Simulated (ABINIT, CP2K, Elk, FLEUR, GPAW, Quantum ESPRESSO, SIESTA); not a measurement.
## Pb (Im-3m, 1 atom in the cell) computed with different codes at matched settings

Self-consistent single point, at a second geometry (lattice scaled by 0.98). First geometry:

```
Pb
1.0
   -1.97966     1.97966     1.97966
    1.97966    -1.97966     1.97966
    1.97966     1.97966    -1.97966
Pb
1
Direct
  0.00000   0.00000   0.00000
```

Shared settings, as Quantum ESPRESSO writes them: occupations = smearing; smearing = fermi-dirac; degauss = 0.0073499 Ry; K_POINTS = automatic 15 15 15 0 0 0. Potentials and cutoffs stand in the table.

| code | model | ΔF from the first geometry (meV/atom) | pressure (GPa) | cutoff |
|---|---|---|---|---|
| Quantum ESPRESSO | PBEsol, PseudoDojo standard norm-conserving (PBESOL) pseudopotentials | -3.1 | 1.16 | 65 Ry |
| FLEUR | PBEsol, all-electron FLAPW (FLEUR), scalar-relativistic valence | -1.5 | – | Kmax 4.5 1/bohr |
| Elk | PBEsol, all-electron FP-LAPW, Elk's shipped species files, default APW+lo basis | -3.4 | – | rgkmax 7 |
| CP2K | PBEsol, GPW, DZVP-MOLOPT-SR-GTH basis, GTH-PBE potentials (GTH_POTENTIALS) | 24.5 | 3.80 | grid 400 Ry |
| GPAW | PBEsol, GPAW PAW datasets PBEsol (made by gpaw-setup) | -5.3 | 0.90 | 550 eV |
| ABINIT | PBEsol, norm-conserving pseudopotentials (PseudoDojo nc-sr-04 PBEsol standard) | -3.1 | 1.16 | 31 Ha |
| SIESTA | GGA PBEsol, numerical atomic orbitals DZP, PseudoDojo PBEsol standard norm-conserving potentials (rewritten from UPF to PSML) | -3.7 | 1.19 | grid 400 Ry |

A dash marks a value that a program does not give, or that is left out as unsure.

On Quantum ESPRESSO's run: spin-orbit coupling is off.

The spread over the programs that give each value: ΔF from the first geometry within 29.8 meV/atom; pressure within 2.90 GPa.

CP2K and SIESTA use small atom-centred bases, whose incompleteness enters pressures, forces and empty levels differently from a plane-wave cutoff. FLEUR and Elk treat all electrons, but the usual bases taken here (sphere radii, linearisation, local orbitals, empty states) were not tested for convergence, so the values are no reference for the others. In the pressure, CP2K (by 2.64) lies more than 1 GPa from the median of the plane-wave programs. Its potential was made for PBE, not PBEsol, and treats only 4 valence electrons, with the 5d shell in the core, so its deviation can't be put down to the basis alone.

The cell is body-centred cubic, whereas lead is face-centred cubic at ambient conditions. The starting cell comes from a database of computed structures (which also holds hypothetical and non-ambient phases and stackings), without a prior relaxation at this level. For this run, on top of that: lattice scaled by 0.98.
